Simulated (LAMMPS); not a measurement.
LAMMPS 22 Jul 2025, classical MD, MEAM (library.meam): Si, 1728 atoms.

```yaml
task: MD, nve
potential: MEAM, library.meam
copies_of_the_repeat_unit: 6×6×6
shape (slab and sphere leave vacuum in the box): bulk
neighbor_skin: 2 Å
neigh_modify: every 1 delay 0 check yes
newton: on (default)
atom_modify sort (bins of 2 Å where set): 1000 (default)
comm_style: brick (default)
box: 32.6 × 32.6 × 32.6 Å
start: generated diamond lattice, warmed in an untimed run
```

All runs start from one configuration, warmed at this fixed volume for 1000 steps under a thermostat at 100 K. The run at the shortest step has a mean temperature of 97.8 K and a mean pressure of 0.3 GPa.

Each run covers about 2.0 ps at constant energy (mean temperature 97.8 K at the shortest step); σ is the standard deviation over the printed steps. One run each, on a shared machine, so no times are given.

Steps tried: 0.5 fs, 1 fs, 2 fs, 2.5 fs, 4 fs, 5 fs, 8 fs, 10 fs, 16 fs, 20 fs, 32 fs.

**Question.** Up to which step does the ratio σ(E total)/σ(E kinetic) stay under 1 %, and what happens beyond?

**Answer.** 1 fs. The run fails or blows up at 10 fs, 16 fs, 20 fs, 32 fs.

```
time step  σ(E total)/σ(E kinetic)  last minus first total energy (meV/atom)  mean temperature (K)
---------  -----------------------  ----------------------------------------  --------------------
0.5 fs                     0.00086                               under 0.001                  97.8
1 fs                        0.0035                               under 0.001                  97.7
2 fs                         0.014                                   −0.0019                  97.3
2.5 fs                       0.022                               under 0.001                  97.0
4 fs                         0.061                                   +0.0072                  95.8
5 fs                          0.11                                    +0.035                  94.6
8 fs                          0.38                                     +0.42                  89.5
10 fs            stops: Lost atoms                                         —                     —
16 fs            stops: Lost atoms                                         —                     —
20 fs            stops: Lost atoms                                         —                     —
32 fs            stops: Lost atoms                                         —                     —
```

The bar is a choice.
